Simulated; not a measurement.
Alloy series in VO2

Take VO₂ in the rutile structure (space group P4_2/mnm, No. 136; ferromagnetic) as the base.

```yaml
crystal:
  lattice:
    - [4.54029, 0.00000, 0.00000]
    - [0.00000, 4.54029, 0.00000]
    - [0.00000, 0.00000, 2.83027]
  atoms:
    - { symbol: V, position: [0.00000, 0.00000, 0.00000] }
    - { symbol: V, position: [0.50000, 0.50000, 0.50000] }
    - { symbol: O, position: [0.30031, 0.30031, 0.00000] }
    - { symbol: O, position: [0.80031, 0.19969, 0.50000] }
    - { symbol: O, position: [0.19969, 0.80031, 0.50000] }
    - { symbol: O, position: [0.69969, 0.69969, 0.00000] }
```

The other end (x = 1) is CrO2 in the rutile structure (space group P4_2/mnm, No. 136; ferromagnetic): 9.41 Å³/atom, gap zero.

Cr replaces a fraction x of V; each row is one arrangement (x, atoms in the cell, starting space group or random), fully relaxed.

The values are results of DFT with r2SCAN, PAW potentials and a 500 eV plane-wave cutoff, no spin-orbit coupling, not measurements.

Q: Only one of these has a band gap. Which?
(A) x(Cr) = 0.5, 12 atoms, P-42_1m
(B) x(Cr) = 0.5, 12 atoms, Pmn2_1
(C) x(Cr) = 0.25, 12 atoms, Immm

A: A, x(Cr) = 0.5, 12 atoms, P-42_1m. Computed: x(Cr) = 0.5, 12 atoms, P-42_1m: 0.29 eV; x(Cr) = 0.25, 12 atoms, Immm: zero; x(Cr) = 0.5, 12 atoms, Pmn2_1: zero

Each cell is one ordered arrangement of few atoms, which overstates ordering effects compared with a random alloy. Stability against distortions was not tested. No Hubbard U is applied and the magnetic state is the run's own (VCrO4 ferromagnetic; CrO2 ferromagnetic; V3CrO8 ferromagnetic); other magnetic orders, which need larger cells, were not tried and can change the gap. The zero or small gap of VCrO4 can change with the level of theory.
